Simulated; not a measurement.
Response to strain in ZnS

The reference is ZnS in the wurtzite structure (space group P6_3mc, No. 186).

```xyz
4
Lattice="3.8451 0.0000 0.0000 -1.9226 3.3300 0.0000 0.0000 0.0000 6.3057" Properties=species:S:1:pos:R:3 pbc="T T T"
Zn     1.9226     1.1100     6.3047
Zn     0.0000     2.2200     3.1519
S      1.9226     1.1100     3.9432
S      0.0000     2.2200     0.7904
```

Cartesian axes are those of the cell as printed.

Strains are applied to the cell and any free atomic positions relax; under biaxial strain the out-of-plane vector relaxes too.

Levels (PAW): PBE (420 eV, scalar-relativistic without spin-orbit coupling); r2SCAN (500 eV, spin-orbit coupling left out); HSE06 (420 eV, no spin-orbit coupling); PBE+SOC (420 eV, spin-orbit coupling included).

Band gaps by level, all at the geometries relaxed with PBE:

```tsv
case	PBE	r2SCAN	HSE06	PBE+SOC
base	2.08 eV	2.64 eV	3.30 eV	2.06 eV
biaxial strain −1.34 %, plane normal [001], relaxed out of plane	2.09 eV	2.65 eV	(withheld)	2.07 eV
isotropic strain +1.38 %	1.90 eV	2.45 eV	3.10 eV	1.88 eV
isotropic strain +2.93 %	1.71 eV	2.24 eV	2.88 eV	1.68 eV
uniaxial strain ε_xx = +2.68 %	1.94 eV	2.49 eV	(withheld)	1.93 eV
uniaxial strain ε_zz = +3.20 %	1.85 eV	2.39 eV	3.04 eV	1.82 eV
```

### Question
Complete the table.

### Answer

- biaxial strain −1.34 %, plane normal [001], relaxed out of plane, HSE06: 3.31 eV
- uniaxial strain ε_xx = +2.68 %, HSE06: 3.15 eV

Single points use the geometry relaxed with PBE. The spin-orbit shifts are approximate. Whether these cells are dynamically stable was not tested.
